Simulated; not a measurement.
# Fermi-surface data of W (R-3m)

Given:

```
CELL_PARAMETERS angstrom
     -1.57309     1.57792     1.57792
      1.57792    -1.57309     1.57792
      1.57792     1.57792    -1.57309
ATOMIC_POSITIONS crystal
  W  0.00000 0.00000 0.00000
```

All values below come from PBEsol, rigid bands (plane waves, PAW, scalar-relativistic). Condition of this run: uniaxial stress along [111] of -1 GPa (compression positive) (the target of the relaxation). How the cell was made: cell and atoms relaxed with PBEsol, then loaded as said.

```yaml
density of states at the Fermi level: 0.440 states/(eV·cell), both spins
bare Sommerfeld coefficient: 1.04 mJ/(mol of atoms·K²)
drude_plasma_energy: 7.8 eV
root-mean-square Fermi velocity: 9.1e5 m/s
resistivity times τ: 8.0 ×10⁻²² Ω·m·s
```

A metal at this level (no band gap); rigid bands, thermally averaged at 300 K, both spins. Spin-orbit coupling is left out, which matters with elements this heavy. τ is one relaxation time for all states.
